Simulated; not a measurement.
Reference: AlAs (F-43m), r2SCAN with spin-orbit coupling, rigid bands (plane waves, PAW); axes and stresses refer to this cell.

```yaml
crystal:
  lattice:
    - [0.00000, 2.83888, 2.83888]
    - [2.83888, 0.00000, 2.83888]
    - [2.83888, 2.83888, 0.00000]
  atoms:
    - { symbol: Al, position: [0.00000, 0.00000, 0.00000] }
    - { symbol: As, position: [0.75000, 0.75000, 0.75000] }
```

* **band gap**: 1.72 eV
* **Seebeck coefficient, n-type 1e19 cm⁻³**: -264 μV/K
* **Seebeck coefficient, p-type 1e19 cm⁻³**: 304 μV/K

**Question.** Change: biaxial stress xx = yy = 1 GPa (compression positive). What happens to band gap, Seebeck coefficient, n-type 1e19 cm⁻³, Seebeck coefficient, p-type 1e19 cm⁻³?

**Answer.** band gap shrinks to 1.65 eV; Seebeck coefficient, n-type 1e19 cm⁻³ drops in size to -240 μV/K; Seebeck coefficient, p-type 1e19 cm⁻³ decreases to 292 μV/K.

**Question.** Change: hydrostatic pressure 2 GPa. What happens to band gap, Seebeck coefficient, n-type 1e19 cm⁻³, Seebeck coefficient, p-type 1e19 cm⁻³?

**Answer.** band gap moves little, to 1.68 eV; Seebeck coefficient, n-type 1e19 cm⁻³ moves little, to -261 μV/K; Seebeck coefficient, p-type 1e19 cm⁻³ moves little, to 304 μV/K.

**Question.** Change: hydrostatic pressure 5 GPa. What happens to band gap, Seebeck coefficient, n-type 1e19 cm⁻³, Seebeck coefficient, p-type 1e19 cm⁻³?

**Answer.** band gap falls to 1.62 eV; Seebeck coefficient, n-type 1e19 cm⁻³ moves little, to -258 μV/K; Seebeck coefficient, p-type 1e19 cm⁻³ moves little, to 304 μV/K.

Seebeck coefficients are for the stated density at 300 K, with one relaxation time for all states and whether or not that doping can be reached. Stresses and pressures are the targets of the relaxation.  The structure type is held under load, also where the real crystal would transform.
